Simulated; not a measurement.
The reference is InPd in the CsCl type structure (space group Pm-3m, No. 221; relaxed with 0.1 eV smearing).

```yaml
crystal:
  lattice:
    - [3.24799, 0.00000, 0.00000]
    - [0.00000, 3.24799, 0.00000]
    - [0.00000, 0.00000, 3.24799]
  atoms:
    - { symbol: In, position: [0.50000, 0.50000, 0.50000] }
    - { symbol: Pd, position: [0.00000, 0.00000, 0.00000] }
```

Cartesian axes are those of the cell as printed.

Level of theory: PBEsol, PAW, 420 eV (no SOC).

For the base:

| Quantity | Result |
|---|---|
| Pressure | 0.0 GPa |
| Shortest interatomic distance | 281.3 pm |

Now apply this change: uniaxial strain ε_zz = −0.50 %, all other strain components held at zero; the atoms relax in the strained cell.

**Question.** Predict the new pressure.

**Answer.** The pressure (mean of the normal stresses, compression positive) goes from zero to 0.7 GPa.

**Question.** What does the calculation give for the shortest interatomic distance after the change?

**Answer.** The shortest interatomic distance falls by 0.5 pm (281.3 pm → 280.8 pm).

**Question.** Estimate the effect on the energy relative to the base.

**Answer.** The energy is nearly the same.

No phonon test of stability was made. All final runs are without spin polarisation.
